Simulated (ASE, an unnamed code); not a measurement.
MoSi2 (C11b type), cell Si36Mo18, started from the crystal [in the CHGNet run: it stayed crystalline; mean temperature 294 K (target 300 K); density 6.03 g/cm³, volume +4 % from the start crystal's], 300 K. 6 frames were taken from MD with the machine-learned potential CHGNet 0.3.0 (ASE) and computed both with PBE (unnamed code) and with the machine-learned potential CHGNet 0.3.0.

| Item | Value |
|---|---|
| plane-wave cutoff | 420 eV |
| k-points | one point, (1/4, 1/4, 1/4) |
| Fermi-Dirac width | 0.086 eV |
| spin | not polarised; no spin-orbit coupling |

The cell was prepared with CHGNet: settle: 800 steps of 2.0 fs, 300 K, Langevin with a Berendsen-type barostat every 10 steps; hold: 300 steps, 300 K, NVT (Langevin) at the mean cell. The single k-point off the zone centre breaks the cell's symmetry and adds a spurious shear stress. A crystal that survives a few picoseconds in a small periodic cell needn't be the stable phase at this temperature. On the run's last frame a denser k-mesh moved the forces by 0.081 eV/Å rms, the static pressure by 0.01 GPa and the free energy by 0 meV/atom, which is about how far such values are converged.

### Question
Estimate the errors of the potential against DFT for these frames.

### Answer

```json
{
 "rms force component in DFT": "0.99 eV/Å",
 "rms force difference, CHGNet less DFT": "0.689 eV/Å",
 "relative_force_difference": "70 %",
 "slope of CHGNet against DFT forces": "0.32",
 "rms_difference_of_relative_energies": "11.6 meV/atom",
 "spread of DFT energies over the frames": "13.8 meV/atom",
 "static pressure, CHGNet less DFT": "+1.59 GPa",
 "force_difference_by_element": "Mo 0.857, Si 0.588 eV/Å"
}
```
Forces are off by 70 % of their rms size. The potential was trained on another code's PBE and PBE+U relaxation paths of database crystals (MPtrj), so part of the difference is that of settings: a denser k-mesh moves the DFT forces of one frame by 0.081 eV/Å rms and its pressure by 0.01 GPa.
